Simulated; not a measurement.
Step 5 of a relaxation of a melt-quenched model of amorphous Si48N60. It is a model cell: composition and starting density were chosen by hand, and all elements were melted together.

```
CELL_PARAMETERS angstrom
     10.91328     0.03257    -0.06102
      0.03257    10.80213    -0.12358
     -0.06102    -0.12358    11.03117
ATOMIC_POSITIONS crystal
  Si 0.41701 0.82877 0.69099
  Si 0.77094 0.65010 0.55933
  Si 0.38955 0.28075 0.99969
  Si 0.44571 0.30816 0.57870
  Si 0.74979 0.12602 0.27738
  Si 0.11443 0.12051 0.41642
  Si 0.27815 0.19075 0.76626
  Si 0.90135 0.83118 0.73028
  Si 0.71816 0.18995 0.83220
  Si 0.88782 0.60585 0.11964
  Si 0.95994 0.43589 0.47255
  Si 0.52058 0.37537 0.21109
  Si 0.11317 0.74332 0.23262
  Si 0.36721 0.02013 0.48424
  Si 0.08839 0.48494 0.68995
  Si 0.82216 0.92710 0.49731
  Si 0.71161 0.69839 0.02766
  Si 0.86847 0.19028 0.58183
  Si 0.98137 0.19025 0.07473
  Si 0.50766 0.96441 0.21972
  Si 0.46789 0.82893 0.40151
  Si 0.34454 0.60157 0.27421
  Si 0.08957 0.47653 0.22954
  Si 0.03482 0.70744 0.51777
  Si 0.69139 0.39289 0.47640
  Si 0.31486 0.80232 0.06961
  Si 0.48007 0.58119 0.51788
  Si 0.50021 0.84459 0.95463
  Si 0.90556 0.63069 0.82282
  Si 0.22667 0.25389 0.19774
  Si 0.60795 0.14238 0.58614
  Si 0.28445 0.64261 0.69525
  Si 0.60996 0.16187 0.05427
  Si 0.46502 0.56213 0.02431
  Si 0.46695 0.08385 0.81681
  Si 0.10585 0.98612 0.07016
  Si 0.95651 0.05596 0.83388
  Si 0.89721 0.34701 0.83886
  Si 0.32602 0.45407 0.80161
  Si 0.01286 0.93270 0.32517
  Si 0.14680 0.84690 0.83296
  Si 0.70269 0.42758 0.01423
  Si 0.14207 0.35051 0.95505
  Si 0.82950 0.36296 0.23855
  Si 0.77992 0.94512 0.97105
  Si 0.74221 0.80301 0.30796
  Si 0.09045 0.01118 0.61363
  Si 0.22941 0.40226 0.44267
  N  0.65483 0.82960 0.97040
  N  0.01638 0.75214 0.81147
  N  0.62218 0.56712 0.00191
  N  0.84148 0.33887 0.52176
  N  0.74507 0.34787 0.88019
  N  0.59151 0.85172 0.30198
  N  0.91742 0.59224 0.50757
  N  0.03447 0.61554 0.17358
  N  0.77818 0.71012 0.18165
  N  0.15087 0.37953 0.11961
  N  0.40994 0.70690 0.97938
  N  0.87547 0.19571 0.75411
  N  0.99334 0.29953 0.95383
  N  0.82752 0.45728 0.11437
  N  0.43227 0.91220 0.08831
  N  0.10040 0.40025 0.54672
  N  0.40142 0.43848 0.94318
  N  0.96677 0.41588 0.31620
  N  0.60632 0.30246 0.56560
  N  0.68173 0.38199 0.31604
  N  0.26771 0.79613 0.74441
  N  0.86158 0.21148 0.17966
  N  0.39613 0.96359 0.33701
  N  0.60768 0.32424 0.08636
  N  0.38908 0.43456 0.49324
  N  0.98366 0.05249 0.98731
  N  0.44965 0.14684 0.53457
  N  0.64636 0.54765 0.52431
  N  0.96408 0.87374 0.58343
  N  0.75602 0.07072 0.55109
  N  0.20944 0.02618 0.51151
  N  0.37144 0.32668 0.71335
  N  0.08918 0.98994 0.76833
  N  0.00899 0.13108 0.54358
  N  0.07146 0.78228 0.38332
  N  0.13992 0.62668 0.61828
  N  0.38265 0.27558 0.16373
  N  0.47457 0.91641 0.81562
  N  0.21516 0.51286 0.32895
  N  0.42566 0.67124 0.39698
  N  0.25353 0.24020 0.92766
  N  0.43600 0.66872 0.64624
  N  0.45042 0.52442 0.18152
  N  0.48439 0.15661 0.95919
  N  0.19556 0.87949 0.98438
  N  0.74970 0.78371 0.47339
  N  0.85190 0.93313 0.33790
  N  0.44072 0.89323 0.55007
  N  0.85240 0.64458 0.96911
  N  0.06474 0.88805 0.18436
  N  0.60262 0.13188 0.74126
  N  0.83961 0.94984 0.81251
  N  0.19952 0.25318 0.36111
  N  0.26630 0.71971 0.19460
  N  0.72444 0.10482 0.96148
  N  0.61545 0.07784 0.18553
  N  0.12874 0.13604 0.13846
  N  0.16689 0.44452 0.82547
  N  0.80822 0.70074 0.71029
  N  0.94245 0.48092 0.76431
```

Computed with PBE, scalar-relativistic without spin-orbit coupling (plane waves to 420 eV, PAW). Sampling: the zone centre alone; Fermi-Dirac width 0.02 eV; no spin polarisation.

Q: List the forces that the calculation returns.

A: 
```
atom     Fx     Fy     Fz
----  -----  -----  -----
Si1   -0.04  -0.04  -0.01
Si2    0.01   0.18  -0.05
Si3    0.01   0.05   0.01
Si4    0.04   0.07   0.04
Si5    0.10  -0.10   0.29
Si6   -0.07  -0.10  -0.03
Si7    0.08   0.06  -0.08
Si8    0.05   0.04   0.01
Si9    0.02  -0.03   0.07
Si10  -0.02   0.13  -0.02
Si11  -0.01  -0.02   0.05
Si12   0.03   0.03  -0.27
Si13  -0.10   0.02   0.08
Si14  -0.08   0.02   0.03
Si15   0.01   0.03  -0.02
Si16  -0.01   0.01  -0.11
Si17   0.08  -0.02   0.11
Si18  -0.13  -0.08   0.02
Si19   0.05   0.08  -0.07
Si20  -0.07  -0.06  -0.01
Si21   0.09  -0.10   0.06
Si22  -0.11   0.07   0.13
Si23   0.00   0.06   0.02
Si24  -0.01   0.08   0.04
Si25   0.00   0.11   0.01
Si26  -0.09   0.05   0.00
Si27   0.04   0.03   0.04
Si28   0.28  -0.05  -0.02
Si29  -0.11   0.07   0.05
Si30  -0.09   0.00   0.10
Si31   0.07  -0.08  -0.10
Si32  -0.01  -0.02  -0.05
Si33   0.07  -0.09  -0.30
Si34   0.16   0.06  -0.07
Si35   0.04   0.00  -0.06
Si36  -0.12  -0.12   0.08
Si37  -0.14  -0.19   0.00
Si38   0.01  -0.04   0.04
Si39  -0.04   0.05  -0.06
Si40   0.24   0.11   0.04
Si41  -0.02  -0.02   0.03
Si42   0.06   0.03  -0.05
Si43   0.02   0.03   0.01
Si44   0.07   0.14  -0.06
Si45   0.18  -0.11   0.41
Si46   0.13   0.04  -0.03
Si47   0.12   0.08   0.06
Si48  -0.01  -0.02   0.09
N49   -0.51   0.19  -0.23
N50    0.02  -0.02   0.02
N51   -0.10  -0.02   0.02
N52    0.09   0.06  -0.12
N53   -0.01   0.00  -0.02
N54    0.04   0.09  -0.10
N55   -0.02  -0.02   0.03
N56   -0.01  -0.05  -0.02
N57    0.00  -0.12   0.06
N58    0.06  -0.05   0.00
N59   -0.07  -0.01  -0.01
N60   -0.01   0.04   0.01
N61   -0.10   0.07   0.03
N62   -0.05  -0.07   0.04
N63    0.10   0.03   0.01
N64    0.03  -0.01  -0.03
N65   -0.02  -0.03   0.03
N66   -0.08  -0.06  -0.02
N67   -0.11  -0.05  -0.02
N68   -0.18  -0.22   0.07
N69    0.05   0.07  -0.01
N70   -0.13  -0.04   0.10
N71    0.03   0.03  -0.07
N72   -0.01   0.05   0.14
N73    0.00  -0.05  -0.05
N74    0.16   0.10  -0.18
N75    0.00  -0.03  -0.03
N76    0.03  -0.05  -0.02
N77   -0.04  -0.12  -0.02
N78   -0.04   0.15   0.02
N79    0.05   0.01   0.04
N80   -0.09  -0.10   0.00
N81   -0.03   0.03  -0.05
N82    0.14  -0.04  -0.06
N83    0.13  -0.12   0.08
N84   -0.03   0.00   0.02
N85    0.22   0.11   0.16
N86   -0.02   0.01   0.05
N87    0.06   0.00  -0.07
N88    0.00   0.04  -0.06
N89    0.01  -0.07   0.01
N90    0.02   0.00  -0.04
N91    0.03  -0.12   0.11
N92   -0.07   0.05   0.08
N93   -0.01   0.04  -0.02
N94   -0.20  -0.14   0.05
N95   -0.22  -0.04   0.06
N96    0.03  -0.03   0.02
N97    0.05  -0.04  -0.02
N98    0.05   0.03  -0.14
N99   -0.09  -0.02   0.07
N100  -0.05   0.07  -0.14
N101   0.07   0.07  -0.06
N102   0.09  -0.05  -0.05
N103   0.01   0.04  -0.08
N104  -0.10   0.06  -0.05
N105  -0.03   0.02   0.04
N106  -0.03  -0.03   0.07
N107   0.06  -0.06  -0.04
N108   0.06  -0.01  -0.05
```
(forces in eV/Å)
